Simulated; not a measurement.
Start from Ba in the bcc (W type) structure (space group Im-3m, No. 229; a = 5.069 Å).

The other end (x = 1) is Mg in the bcc (W type) structure (space group Im-3m, No. 229; a model cell, its experimental status unchecked): 22.53 Å³/atom, gap zero; this end may not be an ambient phase.

The values are results of r2SCAN, PAW, 500 eV (without spin-orbit coupling), not measurements.

Perturbation: Mg replaces 75.0 % of the Ba, ordered in a cell of 4 atoms (starting symmetry Fm-3m) and fully relaxed.

Tabulated Pauling electronegativity and covalent radius: Ba 0.89, 2.15 Å; Mg 1.31, 1.41 Å.

Starting cell:

```
CELL_PARAMETERS angstrom
     -4.04853    -4.04853     0.00000
     -4.04853     0.00000    -4.04853
      0.00000    -4.04853    -4.04853
ATOMIC_POSITIONS crystal
  Mg 0.00000 0.00000 0.00000
  Ba 0.25000 0.25000 0.25000
  Mg 0.50000 0.50000 0.50000
  Mg 0.75000 0.75000 0.75000
```

Problem. How does this affect the mixing energy and deviation of the volume from the linear?

Solution. The mixing energy amounts to -0.03 eV/atom (to 0.01 eV only: unlike meshes or grids) (against an end that may be hypothetical); the deviation of the volume from the linear (Vegard-type) interpolation is -8.2 %.

Each cell is one ordered arrangement of few atoms, which overstates ordering effects compared with a random alloy. Whether these cells are dynamically stable was not tested. This is not the structure that Mg has at room temperature and ambient pressure.
